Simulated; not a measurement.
The reference is GeSe in the GeS type structure (space group Pnma, No. 62; a = 10.520 Å, b = 3.824 Å, c = 4.143 Å; layered, stacked along the Cartesian x axis).

Levels (PAW): PBEsol-D3(BJ) (420 eV, no spin-orbit coupling); r2SCAN (500 eV, no SOC); HSE06 (420 eV, no spin-orbit coupling).

One geometry, relaxed with PBEsol-D3(BJ), under each level:

| level | band gap | lowest conduction level above the VBM at special points |
|---|---|---|
| PBEsol-D3(BJ) | 0.11 eV | Γ 0.12 eV; Y 0.74 eV; Z 0.94 eV; U 0.95 eV |
| r2SCAN | 0.32 eV | Γ 0.32 eV; Y 1.07 eV; Z 1.20 eV; U 1.18 eV |
| HSE06 | 0.58 eV | Γ 0.58 eV; Y 1.27 eV; Z 1.42 eV |

Single points use the geometry relaxed with PBEsol-D3(BJ). HSE06 gaps are upper bounds (no full band path). Whether these cells are dynamically stable was not tested. All three gaps lie well below the measured gap of GeSe. They rest on the PBEsol-D3(BJ) cell, which is too short along c and which r2SCAN finds compressed (pressure about 5 GPa), so the small gaps reflect this geometry as well as the functional and aren't a property of the material.
